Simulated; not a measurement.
# PBE against PBEsol: Ge2Sb2Te5, uniaxial strain ε_xx = −0.59 %

Base system: Ge2Sb2Te5 (space group P-3m1, No. 164; a = 4.293 Å, c = 17.634 Å). Axes: x lies along a and z along c of the hexagonal cell.

(Cell as relaxed with PBE. Layered Kooi stacking, Te-Sb-Te-Ge-Te-Ge-Te-Sb-Te, with van der Waals gaps between the blocks.)

Levels (PAW): PBE (420 eV, no spin-orbit coupling); PBEsol (420 eV, spin-orbit coupling left out).

Each level relaxes its own structure. Neither includes a dispersion correction, so the spacing across the van der Waals gaps, and with it the volume and the stress along z, is less reliable than the bonding within the blocks.

```
base                        PBE      PBEsol
-------------------  ----------  ----------
volume per atom        31.28 Å³    28.95 Å³
lattice parameter a  8.113 bohr  7.981 bohr
band gap                0.53 eV     0.14 eV
```

Now apply this change: the cell is compressed by 0.59 % along x with no lateral relaxation, atoms relaxed at fixed cell.

```tsv
quantity	PBE	PBEsol
stress (xx, yy, zz, yz, xz, xy; compression positive)	(0.43, 0.09, 0.06, 0.03, 0.00, 0.00) GPa	(0.54, 0.12, 0.15, 0.10, 0.00, 0.00) GPa
energy relative to the base (free energy F)	+0.2 meV/atom	+0.3 meV/atom
largest internal atomic displacement	0.021 Å	0.014 Å
```

PBE's largest internal atomic displacement lies 0.007 Å above PBEsol's. Neither level is exact; PBEsol is the comparison here, not a measurement.

With Sb and Te present, leaving out spin-orbit coupling can change the band edges. Stability against distortions was not tested. The zero or small gap of Ge2Sb2Te5 can change with the level of theory.
